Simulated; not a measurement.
Starting structure for a constructed model of the (110) surface of bcc W, a cell of two sites (a+b, b-a) surface alloy, Pb on one W site of the top plane (bottom of the slab: a bare face, its two planes held).

```
CELL_PARAMETERS angstrom
      1.83845     2.59996     0.00000
     -3.67690     2.59996     0.00000
      0.00000     0.00000    27.50000
ATOMIC_POSITIONS crystal
  W  0.50000 0.00000 0.29618
  W  0.00000 0.50000 0.29618
  W  0.00000 0.00000 0.37806
  W  0.50000 0.50000 0.37806
  W  0.50000 0.00000 0.45993
  W  0.00000 0.50000 0.45993
  W  0.00000 0.00000 0.54181
  W  0.50000 0.50000 0.54181
  W  0.50000 0.00000 0.62369
  W  0.00000 0.50000 0.62369
  Pb 0.00000 0.00000 0.70382
  W  0.50000 0.50000 0.70382
```

The numbers are results of PBE (plane waves to 420 eV, PAW), not measurements.

Model: 12-atom slab, 11.2 Å thick at the start with caps and adatoms (thin: gaps and levels are the slab's own), 12x8x1 mesh, Fermi-Dirac 0.1 eV, dipole correction, 4 atoms held, the rest relaxed; held to the start's symmetry, so lower structures may exist; no spin, no spin-orbit, no U. Held atoms (counted from 1): 1, 2, 3, 4.

Problem. Which atoms move most when this structure relaxes, how far, and what energy is gained?

Solution. the energy falls by 1.29 eV. It is one candidate, not shown to be the stable structure of the face. Moves over a fifth of the largest (Å, atoms counted from 1):

```json
[
 {"atom": "Pb11", "Δx": "0.00", "Δy": "0.00", "Δz": "0.76"},
 {"atom": "W12", "Δx": "0.00", "Δy": "0.00", "Δz": "-0.19"}
]
```

Path of the relaxation:

```csv
step,E − E_final (eV),largest force component (eV/Å)
1,1.293,4.136
2,0.512,1.688
3,0.198,1.070
4,0.038,0.367
5,0.002,0.185
6,0.000,0.055
7,0.000,0.033
8,0.000,0.005
```
